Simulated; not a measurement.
rutile GeO2: the defect H on the O site (H_O)

The numbers are results of PBE, PAW (plane waves to 420 eV), not measurements. A 2×2×3 supercell of 72 sites was used; the energies come from a 2×2×2 shifted sampling of its zone. Site at the start: the O site. Finite-size correction: monopole term and site-potential alignment. Dielectric constants: PBE linear response of the host. These values are not converged in cell size to better than tenths of an eV.  Spin–orbit coupling is left out. Each state is the lowest found from its start.

```csv
charge,moment (μB),largest move off a lattice site (Å),image correction with alignment (eV)
+1,not spin-polarised,0.21,0.03
0*,quenched,0.20,–
−1*,not spin-polarised,0.24,–
```

* At this level the carrier isn't localised at the defect: at charge 0 electrons occupy the conduction band; at charge −1 electrons occupy the conduction band. Such a state is shallow or no state of the defect, and this cell gives it no level.

Starting moments that weren't kept: charge 0 began with 1 μB and ended with 0.0.

Flagged in the runs: a host whose relaxation on this sampling wasn't shown to rest, a strain field that reaches the edge of the cell.

All states together cost about 2.1 core-hours (a rough figure).
